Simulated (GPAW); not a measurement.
Checking a run of GPAW on ZnCu₂GeS₄ (I-4, 8 atoms in the cell). The aim is a self-consistent single point with DFT LDA (Perdew-Wang 92), plane waves, GPAW PAW datasets LDA (gpaw-data 1.0.1).

Cell that was meant: a = 6.4140 Å, b = 6.4140 Å, c = 6.4140 Å, α = 131.86°, β = 131.86°, γ = 70.44°.

Part of the input:

```python
              cell=[[-2.615771, 2.615771, 5.239737],
                    [2.615771, -2.615771, 5.239737],
                    [2.615771, 2.615771, -5.239737]],
              scaled_positions=[[0.000000, 0.000000, 0.000000],
                                [0.000000, 2.615771, 2.619868],
                                [2.615771, 0.000000, 2.619868],
                                [0.000000, 0.000000, 5.239737],
                                [1.339275, 1.344506, 3.898364],
                                [1.276496, 1.271265, -1.341373],
                                [1.344506, -1.339275, 6.581110],
                                [1.271265, 3.955046, 1.341373]],
              pbc=True)

calc = GPAW(mode={'name': 'pw', 'ecut': 800},
            xc='LDA',
            kpts={'size': (4, 4, 4), 'gamma': True},
            occupations={'name': 'fermi-dirac', 'width': 0.05},
            nbands=-8,
            convergence={'density': 1e-05, 'energy': 1e-05, 'bands': -6},
            symmetry={'symmorphic': False, 'tolerance': 0.0005},
            maxiter=100,
            txt='-')
```

Output, abridged:

```
Input parameters:
  convergence: {bands: -6,
                density: 1e-05,
                energy: 1e-05}
  kpts: {gamma: True,
   [... lines left out ...]
   7 S     10.528881   -3.511432   20.356053    ( 0.0000,  0.0000,  0.0000)

Unit cell:
           periodic     x           y           z      points  spacing
  1. axis:    yes   -2.615771    2.615771    5.239737    42     0.1114
  2. axis:    yes    2.615771   -2.615771    5.239737    42     0.1114
  3. axis:    yes    2.615771    2.615771   -5.239737    42     0.0881

  Lengths:   6.413997   6.413997   6.413997
  Angles:  131.863785 131.863785  70.444249

Effective grid spacing dv^(1/3) = 0.1246
     iter     time        total  log10-change:
                         energy   eigst   dens
iter:   1 --:--:--    70.920579   +1.57
iter:   2 --:--:--    69.390096   +0.87  -1.01
iter:   3 --:--:--    64.805019   +0.33  -1.04
iter:   4 --:--:--    73.890073   -0.36  -0.98
iter:   5 --:--:--    76.676803   -0.50  -1.18
   [... 9 lines left out ...]
iter:  15 --:--:--    77.997803   -2.52  -2.62
iter:  16 --:--:--    78.002874   -3.74  -2.86
iter:  17 --:--:--    78.004874   -3.30  -3.07
iter:  18 --:--:--    78.004931   -4.46  -3.18
iter:  19 --:--:--    78.004995c  -4.40  -3.26
iter:  20 --:--:--    78.005089c  -4.96  -3.50
iter:  21 --:--:--    78.005082c  -5.90  -3.55
iter:  22 --:--:--    78.005048c  -5.55  -3.63
iter:  23 --:--:--    78.005097c  -5.64  -3.72
   [... 2 lines left out ...]
iter:  26 --:--:--    78.005123c  -5.89  -4.20
iter:  27 --:--:--    78.005124c  -6.57  -4.41
iter:  28 --:--:--    78.005121c  -6.80  -4.54
iter:  29 --:--:--    78.005119c  -7.15  -4.70
iter:  30 --:--:--    78.005120c  -8.29c -4.91
iter:  31 --:--:--    78.005122c  -7.83c -5.00c
Converged after 31 iterations.

Dipole moment: (8.064968, -1.453394, -0.814872) |e|*Ang

Energy contributions relative to reference atoms: (reference = -239006.249287)

Kinetic:       +734.694983
Potential:     -544.721627
External:        +0.000000
XC:            -112.174470
Entropy (-ST):   -0.027850
Local:           +0.220161
SIC:             +0.000000
--------------------------
Free energy:    +77.991196
Extrapolated:   +78.005122

Showing only first 2 kpts
 Kpt  Band  Eigenvalues  Occupancy
  0    29      4.50319    2.00000
  0    30      4.76159    2.00000
  0    31      5.73237    0.46518
  0    32      6.51643    0.00000

  1    29      4.79782    2.00000
  1    30      5.23566    1.99968
  1    31      5.81941    0.10094
  1    32      6.66117    0.00000

   [... lines left out ...]
Fermi level: 5.67268
No gap
   [... lines left out ...]
  3 Ge   33.90835  -67.92333  -82.59145
  4 S   175.69822  161.23580 -143.68635
  5 S  -138.02832 -142.04852  151.27713
  6 S     0.34918   -0.09320   -1.66733
  7 S   -49.83388   52.09016   29.39334

Stress tensor:
    -1.420918    -0.688857     0.909041
    -0.688857    -1.789534     0.316816
     0.909041     0.316816    -1.070721
Stress (GPa, Voigt): [-227.6562 -286.715  -171.5484   50.7595  145.6444 -110.3671]
```

Problem. Is anything amiss in this input, and did it matter?

Solution. The run is not sound. The fault is fractional and Cartesian coordinates mixed up. The same three numbers mean different points as fractional and as Cartesian coordinates. To fix it, make label and numbers agree, by changing either. The run converged in 31 iterations without an error; against the sound input the free energy rises by 14.6 eV/atom, the pressure goes from -1.54 to 228.6 GPa and the largest force goes from 0.821 to 278.4 eV/Å.

The sound input it was made from differs as follows (other fixes are possible):
```diff
-              scaled_positions=[[0.000000, 0.000000, 0.000000],
-                                [0.000000, 2.615771, 2.619868],
-                                [2.615771, 0.000000, 2.619868],
-                                [0.000000, 0.000000, 5.239737],
-                                [1.339275, 1.344506, 3.898364],
-                                [1.276496, 1.271265, -1.341373],
-                                [1.344506, -1.339275, 6.581110],
-                                [1.271265, 3.955046, 1.341373]],
+              positions=[[0.000000, 0.000000, 0.000000],
+                         [0.000000, 2.615771, 2.619868],
+                         [2.615771, 0.000000, 2.619868],
+                         [0.000000, 0.000000, 5.239737],
+                         [1.339275, 1.344506, 3.898364],
+                         [1.276496, 1.271265, -1.341373],
+                         [1.344506, -1.339275, 6.581110],
+                         [1.271265, 3.955046, 1.341373]],
-            nbands=-8,
-            convergence={'density': 1e-05, 'energy': 1e-05, 'bands': -6},
+            nbands=-16,
+            convergence={'density': 1e-05, 'energy': 1e-05},
```

With that input, the run converged in 30 iterations: free energy E − TS (from the program's reference atoms) -39.1486 eV; pressure -1.54 GPa; largest force (vector length) 0.821 eV/Å (DFT LDA (Perdew-Wang 92), plane waves, GPAW PAW datasets LDA (gpaw-data 1.0.1)).

On the sound input: the starting cell was generated: these elements placed on a structure prototype, without a prior relaxation; it need not be a known phase or ordering of this composition. Its lattice was rescaled by a random factor within 2.5 % of one. Spin polarisation is off.
